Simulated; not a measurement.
Density of states of KNbO₃ (Pm-3m) below the valence band maximum, PBEsol with spin-orbit coupling, rigid bands; cell volume 63.4 Å³.

| energy from edge (eV) | 10⁻³ states/eV/cell |
|---|---|
| 0.006 | 274 |
| 0.031 | 1340 |
| 0.056 | 2400 |
| 0.081 | 2400 |
| 0.106 | 2410 |
| 0.131 | 2390 |
| 0.156 | 2400 |
| 0.181 | 2420 |
| 0.206 | 2420 |
| 0.231 | 2440 |
| 0.256 | 2450 |
| 0.281 | 2470 |
| 0.319 | 2480 |
| 0.344 | 2520 |
| 0.369 | 2530 |
| 0.394 | 2550 |
| 0.419 | 2570 |
| 0.444 | 2580 |
| 0.469 | 2620 |
| 0.494 | 2640 |
| 0.519 | 2680 |
| 0.544 | 2710 |
| 0.569 | 2760 |
| 0.594 | 2810 |

### Question
What effective density of states at 300 K does this give (∫ g(E) exp(−E/k_BT) dE, both spins, divided by the cell's size)?

### Answer
4.1e20 cm⁻³, a density-of-states mass of 6.4 mₑ, valleys and band degeneracy included.

Geometry: cell and atoms relaxed with PBEsol.

KNbO3 (Pm-3m): a high-temperature phase held by its symmetry.
